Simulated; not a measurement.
MgO under load (space group R-3m), r2SCAN, rigid bands. Condition of this run: uniaxial stress along [111] of -1 GPa (compression positive) (the target of the relaxation). Band gap 5.66 eV, N_c = 5.94e18 cm⁻³ and N_v = 2.33e20 cm⁻³ at 300 K, conductivity masses of 0.373 mₑ (electrons) and 2.26 mₑ (holes). Take k_BT = 0.02585 eV.

Q: What thermal injection velocity √(2k_BT/πm) limits a ballistic channel?

A: 8.81e6 cm/s for electrons and 3.58e6 cm/s for holes, a ratio of √(m_h/m_e) = 2.46, for dilute carriers.

Q: Find the intrinsic carrier density and the intrinsic Fermi level.

A: n_i = √(N_c N_v) exp(−E_g/2k_BT) = 3.72e19 × exp(−109.47) = 1.1e-28 cm⁻³. The level lies (k_BT/2) ln(N_v/N_c) = 47 meV from mid-gap (positive towards the conduction band). Each 0.1 eV added to the gap lowers n_i by a factor of 6.9.

Q: A film of it is 8 nm thick. Estimate the confinement energies in an infinite well.

A: ħ²π²/(2m t²) = 0.376 eV·nm²/(m/mₑ × t²) gives 15.8 meV for electrons and 2.60 meV for holes, so the gap would widen to about 5.68 eV. Finite barriers and nonparabolic bands lower this, and with several valleys or bands the heaviest mass along the normal sets the lowest level, not this average.

Rigid bands with the computed gap; masses take one relaxation time for all states. Spin-orbit coupling is left out.
